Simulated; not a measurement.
Terminations of the (100) surface of silicon (Si plane on top), measured from the surface '2x1 monohydride'. Atoms come from or go to: As: rhombohedral As, B: alpha boron, Bi: rhombohedral Bi, C: graphite, H: ½ H2(g), N: ½ N2(g), O: ½ O2(g), P: black phosphorus, Sb: rhombohedral Sb, Si: silicon, Sn: beta tin, Te: trigonal Te. ΔE is the energy of forming the row's surface from that one (negative: more stable at these reservoirs); the vacuum level's shift is aligned on the shared bottom. No zero-point or thermal terms. These are constructed structures in small cells; real faces may alloy, dewet or reconstruct in larger ones, and not all known structures of the face are among them. Slabs of about 11 Å, Fermi-Dirac smearing of 0.025 eV. Bottom of the slabs: dihydride, held. Relaxed from the named starts with such symmetry as they have, on meshes of like density; energies extrapolated to zero smearing; spin only where a row says so; no spin-orbit coupling, no U. Brackets mark spin-polarised runs, whose order is one that fits the cell. Where a second, spin-polarised start was run, the lower counts. A dash marks a value that is undefined for that row (no clear gap, or no work function of a gapped slab) or was not read reliably on its mesh.

The numbers are results of PBE (plane waves to 420 eV, PAW), not measurements.

```json
[
 {"surface": "c(4x2) alternately buckled dimers", "atoms added per 1x1": "-1 H", "ΔE per 1x1 (eV)": "0.93", "slab gap (eV)": "0.30", "shift of the vacuum level (eV)": "0.29", "work function (eV)": "–"},
 {"surface": "top plane replaced by B dimers, 2x1", "atoms added per 1x1": "+1 B, -1 H, -1 Si", "ΔE per 1x1 (eV)": "…", "slab gap (eV)": "–", "shift of the vacuum level (eV)": "0.11", "work function (eV)": "–"},
 {"surface": "top plane replaced by P dimers, 2x1", "atoms added per 1x1": "-1 H, +1 P, -1 Si", "ΔE per 1x1 (eV)": "0.02", "slab gap (eV)": "–", "shift of the vacuum level (eV)": "0.88", "work function (eV)": "–"},
 {"surface": "top plane replaced by As dimers, 2x1", "atoms added per 1x1": "+1 As, -1 H, -1 Si", "ΔE per 1x1 (eV)": "-0.12", "slab gap (eV)": "–", "shift of the vacuum level (eV)": "0.50", "work function (eV)": "–"},
 {"surface": "top plane replaced by Sn dimers, 2x1", "atoms added per 1x1": "-1 H, -1 Si, +1 Sn", "ΔE per 1x1 (eV)": "…", "slab gap (eV)": "–", "shift of the vacuum level (eV)": "-0.23", "work function (eV)": "4.12"},
 {"surface": "2x1 dimers with CH3 on every atom (like top atoms buckled by 0.7 Å)", "atoms added per 1x1": "+1 C, +2 H", "ΔE per 1x1 (eV)": "-0.83", "slab gap (eV)": "–", "shift of the vacuum level (eV)": "-0.91", "work function (eV)": "–"},
 {"surface": "top plane replaced by N dimers, 2x1", "atoms added per 1x1": "-1 H, +1 N, -1 Si", "ΔE per 1x1 (eV)": "2.03", "slab gap (eV)": "–", "shift of the vacuum level (eV)": "0.29", "work function (eV)": "4.76"},
 {"surface": "top plane replaced by Sb dimers, 2x1", "atoms added per 1x1": "-1 H, +1 Sb, -1 Si", "ΔE per 1x1 (eV)": "0.03", "slab gap (eV)": "–", "shift of the vacuum level (eV)": "0.15", "work function (eV)": "–"},
 {"surface": "top plane replaced by bridging O, 1x1 [spin start, no net moment]", "atoms added per 1x1": "-1 H, +1 O, -1 Si", "ΔE per 1x1 (eV)": "…", "slab gap (eV)": "–", "shift of the vacuum level (eV)": "0.49", "work function (eV)": "–"},
 {"surface": "top plane replaced by bridging Te, 1x1 [spin start, no net moment]", "atoms added per 1x1": "-1 H, -1 Si, +1 Te", "ΔE per 1x1 (eV)": "-0.13", "slab gap (eV)": "–", "shift of the vacuum level (eV)": "0.11", "work function (eV)": "–"},
 {"surface": "top plane replaced by Bi dimers, 2x1", "atoms added per 1x1": "+1 Bi, -1 H, -1 Si", "ΔE per 1x1 (eV)": "0.21", "slab gap (eV)": "–", "shift of the vacuum level (eV)": "-0.39", "work function (eV)": "–"},
 {"surface": "2x1 dimers with one H each [spin, 0.4 μB a cell]", "atoms added per 1x1": "-0.5 H", "ΔE per 1x1 (eV)": "0.56", "slab gap (eV)": "–", "shift of the vacuum level (eV)": "0.07", "work function (eV)": "4.49"}
]
```

**Question.** What belongs in the gaps?

**Answer.** 
- top plane replaced by B dimers, 2x1, ΔE per 1x1 (eV): 1.73
- top plane replaced by Sn dimers, 2x1, ΔE per 1x1 (eV): 0.71
- top plane replaced by bridging O, 1x1 [spin start, no net moment], ΔE per 1x1 (eV): -1.25
